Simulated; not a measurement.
**CdTe: response to strain**

Consider CdTe in the zinc blende structure (space group F-43m, No. 216).

```
CELL_PARAMETERS angstrom
      0.00000     3.30930     3.30930
      3.30930     0.00000     3.30930
      3.30930     3.30930     0.00000
ATOMIC_POSITIONS crystal
  Te 0.75000 0.75000 0.75000
  Cd 0.00000 0.00000 0.00000
```

Cartesian axes are those of the cell as printed.

Strains are applied to the cell and any free atomic positions relax; under biaxial strain the out-of-plane vector relaxes too.

Method: PBE, no spin-orbit coupling, earlier PAW set.

Computed cases, in order: biaxial strain −3.48 %, plane normal [111], relaxed out of plane; biaxial strain −0.98 %, plane normal [111], relaxed out of plane; biaxial strain −0.37 %, plane normal [111], relaxed out of plane; the unstrained base; biaxial strain +3.45 %, plane normal [111], relaxed out of plane.

**Question.** Between which two neighbouring cases does the gap turn between direct and indirect?

**Answer.** Between the unstrained base (0.58 eV, direct at Γ) and biaxial strain +3.45 %, plane normal [111], relaxed out of plane (0.38 eV, indirect, Γ–S₀ (8 % along) → Γ). The whole series: biaxial strain −3.48 %, plane normal [111], relaxed out of plane: 0.55 eV, direct at Γ; biaxial strain −0.98 %, plane normal [111], relaxed out of plane: 0.59 eV, direct at Γ; biaxial strain −0.37 %, plane normal [111], relaxed out of plane: 0.59 eV, direct at Γ; the unstrained base: 0.58 eV, direct at Γ; biaxial strain +3.45 %, plane normal [111], relaxed out of plane: 0.38 eV, indirect, Γ–S₀ (8 % along) → Γ.

Spin-orbit coupling, missing from the scalar runs, can matter with Te. Stability against distortions was not tested. Labels are those of the standard path for the cell's own space group.
